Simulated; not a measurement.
Take MgS in the rock salt structure (space group Fm-3m, No. 225; a = 5.230 Å) as the base. Axes: x, y, z lie along the cube axes.

(Cell as relaxed with PBE.)

Levels (PAW, earlier PAW set): PBE (420 eV, scalar-relativistic without spin-orbit coupling); PBEsol (420 eV, spin-orbit coupling left out).

Each level relaxes its own structure.

```
base                      PBE    PBEsol
-------------------  --------  --------
volume per atom      17.88 Å³  17.39 Å³
lattice parameter a   5.230 Å   5.182 Å
band gap              2.76 eV   2.73 eV
```

Now apply this change: biaxial strain −1.88 %, plane normal [110], relaxed out of plane (Cartesian); in-plane vectors clamped, the third vector and the atoms free.

```csv
quantity,PBE,PBEsol
"valence-band top at Γ (three highest levels, from the VBM)","0.00, -0.21, -0.26 eV",…
band gap,2.57 eV,…
mean in-plane stress (compression positive),+3.2 GPa,…
smallest direct gap,3.64 eV,…
```

Task: Predict the PBEsol column.

Result: 
- valence-band top at Γ (three highest levels, from the VBM), PBEsol: 0.00, -0.21, -0.28 eV
- band gap, PBEsol: 2.52 eV
- mean in-plane stress (compression positive), PBEsol: +3.4 GPa
- smallest direct gap, PBEsol: 3.73 eV

PBE's band gap lies 0.05 eV above PBEsol's; PBE's in-plane stress lies 0.2 GPa below PBEsol's; PBE's smallest direct gap lies 0.084 eV below PBEsol's. Neither level is exact; PBEsol is the comparison here, not a measurement.

No phonon test of stability was made.
